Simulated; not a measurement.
Functionals compared on the (100) surface of rock-salt AgCl in its 1x1 cell (cut with top plane Ag + Cl, bottom plane Ag + Cl), outermost plane spacing 2.80 Å in the ideal cut, in the program (plane waves, PAW). The structure was relaxed with PBE; the other rows are single points on it, each with its references at the same level. Cutoff 420 eV (500 eV for r2SCAN). Ionisation potential less electron affinity is the bulk band gap; PBE's edges come from a band calculation, the others move with the bulk's levels on the slab's mesh. HSE06 used the coarser mesh 4x4x1.

Model: 10-atom slab, Ag5Cl5, 11.2 Å thick at the start, 7x7x1 mesh, Fermi-Dirac 0.025 eV, dipole correction, all atoms relaxed; start symmetry kept, larger cells not searched; no spin, no spin-orbit, no U. These notes are the PBE run's.

| functional | surface energy (J/m²) | ionisation potential (eV) | electron affinity (eV) | rough cost of the single point |
|---|---|---|---|---|
| PBE | 0.13 | 5.50 | 4.58 | – |
| LDA | 0.37 | 5.80 | 5.18 | around 40 core-seconds (rough) |
| PBEsol | 0.24 | 5.54 | 4.79 | about 50 core-seconds (a rough figure) |
| RPBE | -0.01 | 5.37 | 4.26 | roughly 40 core-seconds |
| r2SCAN | 0.25 | 5.72 | 4.24 | around 80 core-seconds (rough) |
| HSE06 | 0.14 | 6.39 | 3.96 | roughly 9 core-minutes |

The program is a quantum-chemistry and plane-wave code.
